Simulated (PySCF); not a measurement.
PySCF 2.14.0, WB97X/def2-svp, df: Ga(Cl)(OH)2(NMe3) (CN(C)C.[OH][Ga]([OH])[Cl]), 19 atoms. The geometry is a generated start, not checked to be a minimum at this level.

```yaml
task: energy
method: wb97x
basis: def2-svp
two_electron_scheme: density fitting
mol.max_memory: 3000 MB
mf.max_cycle: 100
mf.DIIS: CDIIS (default)
mf.conv_tol: 1e-09 (default)
mf.grids.level: 3 (default)
basis_functions: 189
grid_points: 232096
```

```xyz
19

Ga    -0.8798     0.7745     1.1695
Cl    -0.0460     2.6783     1.5517
O     -0.5923    -0.4707     2.3899
H     -1.1068    -0.5171     3.1931
O     -2.4454     0.7420     0.3532
H     -3.0213     1.5010     0.3350
C      0.3689     0.7021    -1.5315
N      0.3396    -0.1288    -0.3341
C     -0.2563    -1.4230    -0.6427
C      1.6912    -0.3134     0.1795
H      0.9716     0.2381    -2.3199
H      0.7860     1.6797    -1.2840
H     -0.6509     0.8433    -1.8914
H     -0.2749    -2.0271     0.2633
H      0.3099    -1.9426    -1.4232
H     -1.2844    -1.2703    -0.9699
H      2.3232    -0.8320    -0.5497
H      2.1264     0.6597     0.4104
H      1.6412    -0.8935     1.1007
```

With the defaults (mf.diis = true, newton = off, mf.init_guess = minao, mf.damp = 0, mf.diis_start_cycle = 1, mf.diis_space = 8, mf.level_shift = 0) it converges in 12 Fock builds. One run each on 2 threads, 1 BLAS thread, with these changes:
- mf.init_guess = mod_huckel
- mf.init_guess = huckel
- mf.damp = 0.7, mf.diis_start_cycle = 8
- mf.diis_space = 12
- mf.diis = false
- newton = Hessian by the SCF's own integrals
- mf.diis_space = 20
- mf.init_guess = sap
- mf.level_shift = 0.3 Hartree

### Question
Name the settings that don't reach the solution of the defaults.

### Answer
No convergence: mf.diis = false (the run ends without SCF convergence in 100 cycles). The rest reach the solution of the defaults.

```csv
setting,Fock builds,end
the defaults,12,same solution
mf.diis_space = 20,12,same solution
mf.diis_space = 12,12,same solution
mf.init_guess = huckel,13,same solution
mf.init_guess = mod_huckel,13,same solution
mf.level_shift = 0.3 Hartree,15,same solution
"mf.damp = 0.7, mf.diis_start_cycle = 8",16,same solution
mf.init_guess = sap,25,same solution
newton = Hessian by the SCF's own integrals,27,same solution
mf.diis = false,101,no convergence
```

Under newton the count holds the products with the orbital Hessian.
